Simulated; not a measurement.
## Dislocation cores: Ge (diamond structure), 30 degree partial dipole on the glide set

The numbers are results of PBE (plane waves to 420 eV, PAW), not measurements.

Two lines of opposite Burgers vector (2.352 Å) along the third cell vector, in a periodic array with alternating signs; 96 atoms, 1 lattice period(s) along the line, lines started 14.110 Å apart from the isotropic elastic field, cell sheared by the plastic strain and held. Neutral cell; one period admits no reconstruction along the line. Start: start 0.1 of the period along x, slip sign +1, 1 period. k-points: Γ-centred 1×1×5 mesh; occupations: Fermi-Dirac, 0.050 eV; spin polarisation not allowed. Spin-orbit coupling is left out.

Only a few starting structures were tried, so a lower one may exist.

```yaml
energy over the perfect cell per length of line (core and elastic energy of this array, and the fault between the partials): 0.379 eV/Å
distance_between_the_nearest_two_lines_after_relaxation: 12.9 Å
pressure_of_the_held_cell: 0.28 GPa
place_of_the_lines_against_their_start: within 1.6 Å
number of neighbours within 2.975 Å: 3 for 1 atom, 4 for 94 atoms, 5 for 1 atom
mean Ge-Ge distance (least to greatest): 2.498 Å (2.428 to 2.908)
electronic_character_of_the_cell: bands cross the Fermi level
```
